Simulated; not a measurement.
Consider ZnS in the zinc blende structure (space group F-43m, No. 216; a = 5.443 Å).

Structures relaxed with Kohn–Sham DFT with the PBE functional, run with PAW and 420 eV plane waves, spin-orbit coupling left out.

Base:

Simulated powder pattern, Mo Kα, λ = 0.71073 Å (kinematic, ideal powder, no thermal factors, no anomalous dispersion; the 10 strongest lines at most, above 2 %, up to 2θ = 40°):

```
2θ (°)  I/Imax (%)    hkl
------  ----------  -----
12.99          100  (111)
15.00           12  (200)
21.28           68  (220)
25.01           48  (311)
26.14          3.7  (222)
30.27           11  (400)
33.07           19  (331)
33.95          4.3  (420)
37.30           22  (422)
39.66           13  (511)
```

The change: an isotropic linear strain of −2.00 %, atoms relaxed at fixed cell.

Question: How do the reflections move or split?

Answer: 
Simulated powder pattern, Mo Kα, λ = 0.71073 Å (kinematic, ideal powder, no thermal factors, no anomalous dispersion; the 10 strongest lines at most, above 2 %, up to 2θ = 40°):

```
2θ (°)  I/Imax (%)    hkl
------  ----------  -----
13.25          100  (111)
15.31           12  (200)
21.72           67  (220)
25.53           47  (311)
26.68          3.7  (222)
30.91           11  (400)
33.76           19  (331)
34.66          4.2  (420)
38.09           21  (422)
```

The indices refer to the base's conventional cell; one index is shown for lines that coincide.

No phonon test of stability was made.
